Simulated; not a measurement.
Phonon-limited resistivity of RuO2 (P4_2/mnm) against temperature in μΩ·cm, PBEsol, DFPT electron-phonon coupling, linearised Boltzmann equation run with an electronic-structure code, harmonic crystal at a fixed cell.

```
T         ρ
-----  ----
50 K   0.41
77 K    ___
100 K   3.9
150 K  10.9
200 K   ___
250 K   ___
273 K    35
300 K    40
```

**Question.** Some entries are withheld; supply them.

**Answer.** 
- 77 K, ρ: 1.84
- 200 K, ρ: 20
- 250 K, ρ: 30

A metal at this level (no band gap). Only scattering by harmonic phonons is included (no impurities, grain boundaries, electron-electron scattering or thermal expansion). Spin-orbit coupling is left out. Halving the electron mesh (20x20x28) moves the resistivity by up to 8 %. Smearing 0.20 eV; phonons on a 3x3x5 q mesh, which this run doesn't test and which matters most at low temperature.
